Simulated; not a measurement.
We consider rutile FeF₂, described by PBE (PAW).

Run with plane-wave cutoff 520 eV, 8×8×10 k mesh (along the axes of the cell as run), Fermi–Dirac smearing 0.01 eV, spin-polarised with parallel moments, scalar-relativistic PAW data made under PBE.

The cell is scaled about its equilibrium volume:

Shape and atoms are relaxed at each volume.

```tsv
V (Å³/atom)	P (GPa)	direct gap at Γ (eV)	smallest gap on the k mesh (eV)	c (Å)
12.099	4.22	0.728	0.266	3.355
12.351	1.99	0.725	0.259	3.366
12.603	-0.01	0.723	0.255	3.378
12.855	-1.81	0.722	0.254	3.391
13.107	-3.42	0.721	0.256	3.406
```

The fundamental gap (0.25 eV at the equilibrium volume, with added k points) lies elsewhere than Γ–Γ.

Measured, for comparison: band gap 3.4 eV (temperature not stated, not corrected to a static lattice; as tabulated in Kim et al. (2020), doi:10.1038/s41597-020-00723-8).

Note: FeF₂ is antiferromagnetic at low temperature, so the parallel moments run here are not its ground-state order, and the gaps belong to the ferromagnetic state; the relaxation could not lower the start's symmetry, so the cell can be a saddle point above a distorted one; without U or exact exchange, gaps and moments of open d shells tend to come out too small.
